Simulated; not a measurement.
Start of a relaxation of (MgTe)6/(CdTe)6 zinc blende (001) superlattice on MgTe -2.0% (MgTe held in this type, which need not be the stable form):

```yaml
crystal:
  lattice:
    - [4.51120, 0.00000, 0.00000]
    - [0.00000, 4.51120, 0.00000]
    - [0.00000, 0.00000, 40.16784]
  atoms:
    - { symbol: Mg, position: [0.00000, 0.00000, 0.00000] }
    - { symbol: Te, position: [0.50000, 0.00000, 0.04108] }
    - { symbol: Mg, position: [0.50000, 0.50000, 0.08217] }
    - { symbol: Te, position: [0.00000, 0.50000, 0.12325] }
    - { symbol: Mg, position: [0.00000, 0.00000, 0.16434] }
    - { symbol: Te, position: [0.50000, 0.00000, 0.20542] }
    - { symbol: Mg, position: [0.50000, 0.50000, 0.24651] }
    - { symbol: Te, position: [0.00000, 0.50000, 0.28759] }
    - { symbol: Mg, position: [0.00000, 0.00000, 0.32868] }
    - { symbol: Te, position: [0.50000, 0.00000, 0.36976] }
    - { symbol: Mg, position: [0.50000, 0.50000, 0.41085] }
    - { symbol: Te, position: [0.00000, 0.50000, 0.45193] }
    - { symbol: Cd, position: [0.00000, 0.00000, 0.49418] }
    - { symbol: Te, position: [0.50000, 0.00000, 0.53643] }
    - { symbol: Cd, position: [0.50000, 0.50000, 0.57868] }
    - { symbol: Te, position: [0.00000, 0.50000, 0.62093] }
    - { symbol: Cd, position: [0.00000, 0.00000, 0.66318] }
    - { symbol: Te, position: [0.50000, 0.00000, 0.70542] }
    - { symbol: Cd, position: [0.50000, 0.50000, 0.74767] }
    - { symbol: Te, position: [0.00000, 0.50000, 0.78992] }
    - { symbol: Cd, position: [0.00000, 0.00000, 0.83217] }
    - { symbol: Te, position: [0.50000, 0.00000, 0.87442] }
    - { symbol: Cd, position: [0.50000, 0.50000, 0.91667] }
    - { symbol: Te, position: [0.00000, 0.50000, 0.95892] }
```

Computed with PBE (plane waves to 420 eV, PAW). Scalar-relativistic, without spin–orbit coupling. Its k-point mesh 5×5×1, Fermi–Dirac width 0.01 eV.

Held fixed: cell quantities a, b, angles; free forces relaxed under 0.02 eV/Å.

Question: What does it relax into, and how much energy is released?

Answer: The energy falls by 0.033 eV, and the end has space group P-4m2, which the start had and the run cannot lower.

```yaml
crystal:
  lattice:
    - [4.51120, 0.00000, 0.00000]
    - [0.00000, 4.51120, 0.00000]
    - [0.00000, 0.00000, 40.75764]
  atoms:
    - { symbol: Mg, position: [0.00000, 0.00000, 0.00077] }
    - { symbol: Te, position: [0.50000, 0.00000, 0.04176] }
    - { symbol: Mg, position: [0.50000, 0.50000, 0.08270] }
    - { symbol: Te, position: [0.00000, 0.50000, 0.12362] }
    - { symbol: Mg, position: [0.00000, 0.00000, 0.16452] }
    - { symbol: Te, position: [0.50000, 0.00000, 0.20542] }
    - { symbol: Mg, position: [0.50000, 0.50000, 0.24632] }
    - { symbol: Te, position: [0.00000, 0.50000, 0.28723] }
    - { symbol: Mg, position: [0.00000, 0.00000, 0.32814] }
    - { symbol: Te, position: [0.50000, 0.00000, 0.36908] }
    - { symbol: Mg, position: [0.50000, 0.50000, 0.41008] }
    - { symbol: Te, position: [0.00000, 0.50000, 0.45082] }
    - { symbol: Cd, position: [0.00000, 0.00000, 0.49337] }
    - { symbol: Te, position: [0.50000, 0.00000, 0.53573] }
    - { symbol: Cd, position: [0.50000, 0.50000, 0.57814] }
    - { symbol: Te, position: [0.00000, 0.50000, 0.62056] }
    - { symbol: Cd, position: [0.00000, 0.00000, 0.66299] }
    - { symbol: Te, position: [0.50000, 0.00000, 0.70542] }
    - { symbol: Cd, position: [0.50000, 0.50000, 0.74786] }
    - { symbol: Te, position: [0.00000, 0.50000, 0.79029] }
    - { symbol: Cd, position: [0.00000, 0.00000, 0.83271] }
    - { symbol: Te, position: [0.50000, 0.00000, 0.87512] }
    - { symbol: Cd, position: [0.50000, 0.50000, 0.91748] }
    - { symbol: Te, position: [0.00000, 0.50000, 0.96002] }
```
